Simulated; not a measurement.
Start from GaN in the zinc blende structure (space group F-43m, No. 216; a = 4.549 Å). Axes: x, y, z lie along the cube axes.

It is then changed as follows: biaxial strain +0.59 %, plane normal [001], relaxed out of plane (Cartesian); in-plane vectors clamped, the third vector and the atoms free.

Levels (PAW, earlier PAW set): PBE (420 eV, no spin-orbit coupling); HSE06+SOC (420 eV, with spin-orbit coupling).

The geometry is relaxed with PBE.

| Item | Value |
|---|---|
| PBE band gap | 1.47 eV |
| PBE valence-band top at Γ | 0.00, -0.05, -0.05 eV |

With HSE06+SOC at the same geometry, the band gap goes up by 1.20 eV to 2.67 eV; the valence-band top at Γ (three highest Kramers pairs, from the VBM) goes from 0.00, -0.05, -0.05 eV to 0.00, -0.05, -0.06 eV.

Single points use the geometry relaxed with PBE. The spin-orbit shifts are approximate. No phonon test of stability was made. This is not the structure that GaN has at room temperature and ambient pressure.
